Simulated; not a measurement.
# Electron-phonon data for BeAu (P2_13)

Input:

```
CELL_PARAMETERS angstrom
      4.65815     0.00000     0.00000
      0.00000     4.65815     0.00000
      0.00000     0.00000     4.65815
ATOMIC_POSITIONS crystal
  Be 0.15453 0.34547 0.65453
  Be 0.34547 0.65453 0.15453
  Be 0.65453 0.15453 0.34547
  Be 0.84547 0.84547 0.84547
  Au 0.84733 0.65267 0.34733
  Au 0.65267 0.34733 0.84733
  Au 0.34733 0.84733 0.65267
  Au 0.15267 0.15267 0.15267
```

These are PBEsol, DFPT electron-phonon coupling, linearised Boltzmann equation (plane waves, PAW, scalar-relativistic) values and carry that method's errors. Cell: relaxed with this functional, without spin-orbit coupling.

```
Quantity                                                                                       Result
----------------------------------------------------------------------------------  -----------------
resistivity at 300 K                                                                         23 μΩ·cm
electron mean free path at 300 K (weighted by the current that each state carries)             7.9 nm
Drude plasma energy                                                                            5.0 eV
Hall coefficient at 300 K                                                           -17.1 ×10⁻¹¹ m³/C
```

A metal at this level (no band gap). Only scattering by harmonic phonons is included (no impurities, grain boundaries, electron-electron scattering or thermal expansion). Spin-orbit coupling is left out, which matters with elements this heavy. Halving the electron mesh (20x20x20) moves the resistivity by up to 1 % at 300 K, the mean free path by up to 7 %. The Hall coefficient is far less settled: over the temperatures run, it moves by up to 86 % between these meshes, so its value is only a rough guide. Smearing 0.20 eV; phonons on a 3x3x3 q mesh, which this run doesn't test and which matters most at low temperature.

Formula and space group known from diffraction (Crystallography Open Database), not checked to be the room-temperature form: BeAu (P2_13).
